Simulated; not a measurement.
A structure of (Mg,Hg)Se alloy cell HgMgSe2 (zinc blende start) off equilibrium:

```yaml
crystal:
  lattice:
    - [0.00000, 6.14419, 6.14419]
    - [6.14643, 0.00000, 6.14419]
    - [6.14643, 6.14419, 0.00000]
  atoms:
    - { symbol: Hg, position: [0.00000, 0.00000, 0.00000] }
    - { symbol: Mg, position: [0.00000, 0.00000, 0.50000] }
    - { symbol: Mg, position: [0.00000, 0.50000, 0.00000] }
    - { symbol: Hg, position: [0.00000, 0.50000, 0.50000] }
    - { symbol: Hg, position: [0.50000, 0.00000, 0.00000] }
    - { symbol: Mg, position: [0.50000, 0.00000, 0.50000] }
    - { symbol: Mg, position: [0.50000, 0.50000, 0.00000] }
    - { symbol: Hg, position: [0.50000, 0.50000, 0.50000] }
    - { symbol: Se, position: [0.11873, 0.13127, 0.13127] }
    - { symbol: Se, position: [0.13127, 0.11873, 0.61873] }
    - { symbol: Se, position: [0.13127, 0.61873, 0.11873] }
    - { symbol: Se, position: [0.11873, 0.63127, 0.63127] }
    - { symbol: Se, position: [0.61873, 0.13127, 0.13127] }
    - { symbol: Se, position: [0.63127, 0.11873, 0.61873] }
    - { symbol: Se, position: [0.63127, 0.61873, 0.11873] }
    - { symbol: Se, position: [0.61873, 0.63127, 0.63127] }
```

Computed with PBE (plane waves to 420 eV, PAW). No spin–orbit coupling. Its k-point mesh 4×4×4, Fermi–Dirac width 0.01 eV.

**Question.** What forces act on the atoms (eV/Å, in the order given), and what is the pressure?

**Answer.** 
| atom | Fx | Fy | Fz |
|---|---|---|---|
| Hg1 | 0.000 | 0.000 | 0.000 |
| Mg2 | 0.000 | 0.000 | 0.000 |
| Mg3 | 0.000 | 0.000 | 0.000 |
| Hg4 | 0.000 | 0.000 | 0.000 |
| Hg5 | 0.000 | 0.000 | 0.000 |
| Mg6 | 0.000 | 0.000 | 0.000 |
| Mg7 | 0.000 | 0.000 | 0.000 |
| Hg8 | 0.000 | 0.000 | 0.000 |
| Se9 | 0.080 | 0.000 | 0.000 |
| Se10 | -0.080 | 0.000 | 0.000 |
| Se11 | -0.080 | 0.000 | 0.000 |
| Se12 | 0.080 | 0.000 | 0.000 |
| Se13 | 0.080 | 0.000 | 0.000 |
| Se14 | -0.080 | 0.000 | 0.000 |
| Se15 | -0.080 | 0.000 | 0.000 |
| Se16 | 0.080 | 0.000 | 0.000 |

Pressure: -0.40 GPa.
